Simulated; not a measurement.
Base system: Si3N4 (space group Fd-3m, No. 227; a = 7.789 Å). Axes: x, y, z lie along the cube axes.

Structures relaxed with DFT with PBE, PAW potentials and a 420 eV plane-wave cutoff, scalar-relativistic without spin-orbit coupling.

Base:

Simulated powder pattern, Cu Kα1, λ = 1.54056 Å (kinematic, ideal powder, no thermal factors, no anomalous dispersion; the 8 strongest lines at most, above 2 %, up to 2θ = 90°):

```csv
2θ (°),I/Imax (%),hkl
19.72,15,(111)
32.48,30,(220)
38.29,100,(311)
46.60,36,(400)
57.95,10,(422)
61.84,38,(511)
68.03,61,(440)
80.85,11,(533)
```

The change: strain tensor (xx, yy, zz, yz, xz, xy) = (−0.10, −0.03, +1.06, +0.26, −1.12, +0.91) %; the atoms relax in the strained cell.

**Question.** Predict the new powder pattern.

**Answer.** 
Simulated powder pattern, Cu Kα1, λ = 1.54056 Å (kinematic, ideal powder, no thermal factors, no anomalous dispersion; the 8 strongest lines at most, above 2 %, up to 2θ = 90°):

```
2θ (°)  I/Imax (%)       hkl
------  ----------  --------
37.72           69  (-1 1 3)
38.33          100     (311)
46.09           50     (004)
46.62           48     (040)
46.67           48     (400)
66.83           43  (4 0 -4)
67.39           42     (440)
67.44           42     (044)
```

The indices refer to the base's conventional cell; one index is shown for lines that coincide. The space group is now P-1 (No. 2).

Stability against distortions was not tested.
